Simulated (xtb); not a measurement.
xtb 6.7.1, GFN2-xTB: Zn(NMe2)(hfac)(dme), 40 atoms. The geometry is a generated start, not checked to be a minimum at this level.

```
Item                                                                                                           Result
------------------------  -------------------------------------------------------------------------------------------
method                                                                                                       GFN2-xTB
--acc                                                                                                     1 (default)
--etemp (K)                                                                                             300 (default)
detailed input (--input)  none: ANC optimiser, Lindh (1995) Hessian, microcycle=20, maxdispl=1.0, hlow=0.01 (default)
basis functions                                                                                                   109
valence electrons                                                                                                 134
```

Charge 0 and multiplicity 1 are set for this test and not shown to be the ground state.

The structure is relaxed from this start with --opt LEVEL for the levels crude, sloppy, loose, lax, normal, tight, vtight, extreme, once each. Up to the end of the extreme run atoms move by at most 1.9 Å along an axis.

Problem. Choose the cheapest level whose final energy lies within 20 meV of that of extreme.

Solution. normal: 70 cycles against 122, ending 4.5 meV above.

| level | cycles | energy above the extreme run (meV) | gradient norm (eV/Å) |
|---|---|---|---|
| crude | 1 | 82 | 0.18 |
| sloppy | 1 | 82 | 0.18 |
| loose | 1 | 82 | 0.18 |
| lax | 4 | 80 | 0.12 |
| normal | 70 | 4.5 | 0.044 |
| tight | 94 | 0.29 | 0.010 |
| vtight | 120 | under 0.01 | 0.0017 |
| extreme | 122 | — | 0.0016 |
